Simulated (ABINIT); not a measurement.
ABINIT run on MgO (Fm-3m, 2 atoms in the cell): zone-centre phonon calculation.

Method of the run: PBE, norm-conserving pseudopotentials (PseudoDojo nc-sr-05 PBE standard) (plane waves; ABINIT).

Input as run:

```
# MgO, PseudoDojo nc-sr-05 PBE standard
pp_dirpath "./"
pseudos "Mg.upf, O.upf"
acell 5.6086859543 5.6086859543 5.6086859543
rprim
         0.0000000000    0.7071067812    0.7071067812
         0.7071067812    0.0000000000    0.7071067812
         0.7071067812    0.7071067812    0.0000000000
natom 2
ntypat 2
znucl 12 8
typat 1 2
xred
         0.0000000000    0.0000000000    0.0000000000
         0.5000000000    0.5000000000    0.5000000000
ecut 84 Ry
occopt 1
nband 8
kptopt 1
ngkpt 7 7 7
nshiftk 1
shiftk 0 0 0
istwfk *1
nstep 100
tolvrs1 1.0e-16
ndtset 3
prtwf1 1
getwfk2 1
iscf2 -3
kptopt2 2
nqpt2 1
qpt2 0 0 0
rfelfd2 2
tolwfr2 1.0e-20
prtwf2 1
getddk3 2
rfelfd3 3
getwfk3 1
kptopt3 2
nqpt3 1
qpt3 0 0 0
tolvrs3 1.0e-09
rfphon3 1
asr 0
chneut 0
enunit 2
```

The program printed (abridged):

```
--- !BeginCycle
solver: {iscf: 7, nstep: 100, nline: 4, wfoptalg: 0, }
tolerances: {tolvrs: 1.00E-16, }
...

     iter   Etot(hartree)      deltaE(h)  residm     vres2
 ETOT  1  -75.902721810861    -7.590E+01 2.282E-01 4.286E+02
 ETOT  2  -75.984760173152    -8.204E-02 1.791E-03 3.052E+02
 ETOT  3  -76.049543696999    -6.478E-02 7.678E-04 8.210E+00
 ETOT  4  -76.050842924059    -1.299E-03 1.466E-05 2.762E-01
 ETOT  5  -76.050886238292    -4.331E-05 3.717E-07 9.932E-04
   [... 3 lines left out ...]
 ETOT  9  -76.050886357905     7.816E-13 5.805E-14 7.253E-11
 ETOT 10  -76.050886357903     2.444E-12 5.963E-16 7.240E-13
 ETOT 11  -76.050886357904    -1.393E-12 2.387E-17 4.131E-16
 ETOT 12  -76.050886357904    -4.832E-13 2.236E-19 1.607E-17
 At SCF step   12       vres2   =  1.61E-17 < tolvrs=  1.00E-16 =>converged.

 Cartesian components of stress tensor (hartree/bohr^3)
  sigma(1 1)= -2.13889191E-04  sigma(3 2)=  0.00000000E+00
  sigma(2 2)= -2.13889191E-04  sigma(3 1)=  0.00000000E+00
  sigma(3 3)= -2.13889191E-04  sigma(2 1)=  0.00000000E+00

 ----iterations are completed or convergence reached----

 reduced coordinates (array xred) for    2 atoms
       0.000000000000      0.000000000000      0.000000000000
       0.500000000000      0.500000000000      0.500000000000
 cartesian forces (eV/Angstrom) at end:
    1     -0.00000000000000    -0.00000000000000    -0.00000000000000
    2     -0.00000000000000    -0.00000000000000    -0.00000000000000
 frms,max,avg= 0.0000000E+00 0.0000000E+00   0.000E+00  0.000E+00  0.000E+00 e/A
   [... lines left out ...]
 Fermi (or HOMO) energy (hartree) =   0.17710   Average Vxc (hartree)=  -0.42098
 Fermi (or HOMO) energy (eV) =   4.81924   Average Vxc (eV)= -11.45538
total_energy        : -7.60508863579044E+01
-Cartesian components of stress tensor (GPa)         [Pressure=  6.2928E+00 GPa]
 Unit cell volume ucvol=  1.2475799E+02 bohr^3
  WARNING : still subject to testing - especially symmetries.
 Unit cell volume ucvol=  1.2475799E+02 bohr^3
   [... lines left out ...]
-  8.819971E+01
 Phonon frequencies in cm-1    :
-  5.723530E+01  5.723530E+01  5.746219E+01  4.056447E+02  4.056447E+02
-  7.113787E+02
 Phonon frequencies in Thz     :
-  1.715871E+00  1.715871E+00  1.722673E+00  1.216092E+01  1.216092E+01
-  2.132660E+01
 Phonon energies in Kelvin  :
-  8.234873E+01  8.234873E+01  8.267516E+01  5.836314E+02  5.836314E+02
-  1.023514E+03

 Calculation completed.
```

The run converged in 12 iterations. 

Summary of the result:
| Quantity | Result |
|---|---|
| Free energy E − TS | -2069.45 eV |
| Fermi level (on the code's own zero) | 4.82 eV |
| Pressure | 6.29 GPa |
| Zone-centre frequencies (cm⁻¹; negative means imaginary; no sum rule applied) | 57, 57, 57, 406, 406, 406 |
| ε∞ at this k-point mesh, which may be far from converged in small-gap cells (xx, yy, zz) | 3.18, 3.18, 3.18 |
| Born charges at this mesh (mean of the diagonal, e) | Mg 1.99, O -1.99 |

The starting cell has typed, rounded lattice constants, without a prior relaxation at this level. Its lattice was rescaled by up to half a per cent. With a pressure of about 6 GPa the cell is away from its equilibrium volume at this level. The frequencies listed for the zone centre hold no LO-TO term.

Cost on one core of a shared machine: roughly 6 min.
